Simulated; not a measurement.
## (CdS)6/(CdSe)4 wurtzite (11-20) superlattice on CdS

A (11-20) superlattice of 6 layers of CdS and 4 of CdSe (both in the wurtzite type), in-plane lattice that of CdS; the cell holds Cd20S12Se8. Offsets are the edge of CdSe less that of CdS.

Computed with PBE (plane waves to 420 eV, PAW). Spin–orbit coupling is left out; PBE gaps are too small against experiment. Its k-point mesh 4×4×1, Fermi–Dirac width 0.01 eV.

- period: 21.80 Å
- in-plane lattice vector: 7.268 Å
- strain of bulk CdSe held on this lattice, in plane and along the normal: -4.25 and -4.55 %, then +5.16 %
- PBE gap of the superlattice over the mesh and listed points off it: 0.75 eV
- valence offset, CdSe less CdS (PBE): +0.45 eV
- conduction offset, CdSe less CdS (PBE): -0.10 eV

```xyz
40
Lattice="7.2681 0.0000 0.0000 0.0000 6.8289 0.0000 0.0000 0.0000 21.7996" Properties=species:S:1:pos:R:3 pbc="T T T"
Cd    -0.0437     0.0268     0.0755
S      0.0289     2.5835     0.0427
Cd     4.8891     3.4413     0.0755
S      4.8165     5.9980     0.0427
Cd     3.6195     0.0207     2.1396
S      3.6463     2.5902     2.1476
Cd     1.2258     3.4351     2.1396
S      1.1990     6.0047     2.1476
Cd    -0.0057     0.0198     4.2493
S      0.0063     2.5913     4.2366
Cd     4.8511     3.4343     4.2493
S      4.8390     6.0057     4.2366
Cd     3.6283     0.0198     6.3372
S      3.6404     2.5913     6.3498
Cd     1.2170     3.4343     6.3372
S      1.2050     6.0057     6.3498
Cd    -0.0145     0.0207     8.4469
S      0.0123     2.5902     8.4388
Cd     4.8599     3.4351     8.4469
S      4.8331     6.0047     8.4388
Cd     3.5903     0.0268    10.5109
S      3.6629     2.5835    10.5437
Cd     1.2550     3.4413    10.5109
S      1.1825     5.9980    10.5437
Cd     0.0311    -0.0746    12.7057
Se     0.0888     2.5787    12.7482
Cd     4.8142     3.3398    12.7057
Se     4.7566     5.9931    12.7482
Cd     3.6330    -0.0706    15.0490
Se     3.7454     2.5725    15.0309
Cd     1.2124     3.3439    15.0490
Se     1.1000     5.9870    15.0309
Cd    -0.0010    -0.0706    17.3370
Se     0.1113     2.5725    17.3551
Cd     4.8464     3.3439    17.3370
Se     4.7340     5.9870    17.3551
Cd     3.6652    -0.0746    19.6804
Se     3.7228     2.5787    19.6379
Cd     1.1802     3.3398    19.6804
Se     1.1226     5.9931    19.6379
```
